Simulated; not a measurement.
Phonon-limited transport in metals: Ru (P6_3/mmc) under several functionals (unnamed code without spin-orbit coupling). The PBE cell:

Ru is modelled in the hexagonal space group P6₃/mmc (No. 194), the hcp (Mg type) structure, Pearson symbol hP2. Conventional cell: a = b = 2.722 Å, c = 4.291 Å, α = β = 90.00°, γ = 120.00°. Ru on 2c sees 12 Ru at 2.660–2.722 Å (anticuboctahedral). (Neighbours: up to the widest gap in distance over summed covalent radii, below 1.35, at either atom.)

| Functional | cell relaxed with | volume (Å³/atom) | resistivity at 300 K | mean free path at 300 K | electron-phonon coupling λ | logarithmic mean phonon energy |
|---|---|---|---|---|---|---|
| LDA | LDA | 13.09 | 5.9 μΩ·cm | 9.5 nm | 0.43 | 25 meV |
| PBE | PBE | 13.77 | 6.9 μΩ·cm | 8.4 nm | 0.45 | 23 meV |

Metals; harmonic phonons alone scatter; means over directions. The mean free path is weighted by the current that each state carries. Halving the electron mesh moves these values by up to 5 %; q meshes are mostly untested. Spin-orbit coupling is left out.
